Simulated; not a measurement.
**What Se → Rh does to Se**

Take Se (space group P3_121, No. 152; a = 4.039 Å, c = 5.120 Å; made of chains) as the base.

Modification: every Se is replaced by Rh; the structure is relaxed again. The chains are lost: the cell relaxes to simple cubic Rh (Pm-3m, No. 221; a = 2.499 Å), a hypothetical phase, not the fcc structure of real rhodium.

All numbers come from PBEsol (PAW; 420 eV plane waves; no SOC), earlier PAW set. k-mesh 18×18×18 (Γ-centred); smearing 0.05 eV (Fermi–Dirac), for the changed cell.

```json
[
 {"quantity": "volume per atom", "base": "24.11 Å³", "changed": "15.61 Å³", "shift": "-8.505 Å³"},
 {"quantity": "density", "base": "5.44 g/cm³", "changed": "10.95 g/cm³", "shift": "+5.51 g/cm³"},
 {"quantity": "shortest interatomic distance", "base": "243.7 pm", "changed": "249.9 pm", "shift": "+6.2 pm"},
 {"quantity": "band gap", "base": "0.39 eV", "changed": "zero", "shift": "–"}
]
```

Cost of the whole job for the changed cell (relaxation, final SCF and bands): around 2.8 core-minutes (rough).

Stability against distortions was not tested. The final runs are not spin-polarised. No dispersion term is included in the PBEsol runs. Rh has a high density of states at the Fermi level and may be magnetic at this level.
